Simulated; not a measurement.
**Pulling apart bcc Mo on a (111) plane**

A periodic column of 14 atoms of bcc Mo on a (111) plane, 12.8 Å high with a cross-section of 17.30 Å², is opened rigidly by δ between two planes (Mo and Mo) that lie 0.91 Å apart in the crystal; no atom relaxes. E is the energy per area over the closed crystal. It reaches 6.54 J/m² at δ = 3.5 Å and 6.767 J/m² at 7 Å, which is taken as W, the work of separation into unrelaxed faces. Rose's binding relation, made for metals, has E = W·[1 - (1 + t)·exp(-t)] with t = δ/λ, so each row gives a t, and t should be a line through zero in δ. At large t a small error in W moves t much: 1 % in W is about 0.05 at t = 3. The numbers are results of PBE (plane waves to 420 eV, PAW), not measurements. All rows share a 11×11×4 k mesh and Fermi-Dirac smearing of 0.1 eV (energies taken to zero smearing), without spin polarisation or spin-orbit coupling.

```
δ (Å)     t  E (J/m²)
-----  ----  --------
0.30   0.45     0.508
0.45   0.68     1.014
0.60   0.92     1.592
0.80   1.24     2.383
1.00   1.56     3.128
1.70      ?         ?
```

### Question
Using a straight line, estimate the missing t at δ = 1.70 from the other rows, showing the fit.

### Answer
With u = δ - 0.63, the rows have u = -0.33000, -0.18000, -0.03000, 0.17000, 0.37000. Means: u 0, t 0.970. About the means, the sum of products is 0.48950 and the sum of squares of u is 0.30800; the slope is their ratio. Least squares gives t = 0.970 + 1.589·u. Residuals (row less fit): 0.004, -0.004, -0.002, 0.000, 0.002; standard error 0.004 (degrees of freedom: 3). The slope gives λ = 0.63 Å, and the line's value at δ = 0 is -0.03, where the relation has zero. The relation's largest opening stress is W/(e·λ) = 6.767/(2.718 × 0.63) × 10 = 40 GPa; the steepest step between computed openings has 40 GPa. At the withheld row, u = 1.07000, so t = 0.970 + 1.589 × 1.07000 = 2.670. The calculation gives 2.64, 0.030 below the prediction (1.4 % of the range of t in the table). The row lies outside the fitted rows, so this is an extrapolation.

 Openings of 0.15, 1.3, 2.2 and 2.8 Å were run too and aren't shown. Only series are tabulated where E rises all the way to W of 0.6 J/m² or more and the shown t lie near a line through zero, so the table doesn't show how often the relation holds.

In energy, the predicted t means E = 6.767 × [1 - (1 + 2.67)·exp(-2.67)] = 5.05 J/m², against 5.00 J/m² from the run.

Each row is one calculation, so residuals can be the form's limits or numerical noise.
